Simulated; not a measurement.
The parent structure is TiS₂ in the CdI2 type structure (space group P-3m1, No. 164; layered, stacked along the Cartesian z axis; relaxed with 0.1 eV smearing).

```
TiS2
1.0
    3.29720     0.00000     0.00000
   -1.64860     2.85546     0.00000
    0.00000     0.00000     5.33696
Ti S
1 2
Direct
  0.00000   0.00000   0.00000
  0.33333   0.66667   0.26904
  0.66667   0.33333   0.73096
```

Cartesian axes are those of the cell as printed.

Method: Kohn–Sham DFT with the PBEsol-D3(BJ) functional, run with PAW and 420 eV plane waves, scalar-relativistic without spin-orbit coupling.

For the base:

* **Volume per atom**: 16.75 Å³

Perturbation: uniaxial stress, 3 GPa tension along z; all other stress components relax to zero.

Problem. Predict the new volume per atom.

Solution. The volume per atom rises by 0.68 Å³ (16.75 Å³ → 17.43 Å³).

Problem. How does this affect the secant Young's modulus along z?

Solution. The secant Young's modulus along z is 63 GPa.

Load acts through the strain it causes; cell and atoms are relaxed under it. Beyond what the load breaks, stability against distortions was not tested. All final runs are without spin polarisation.
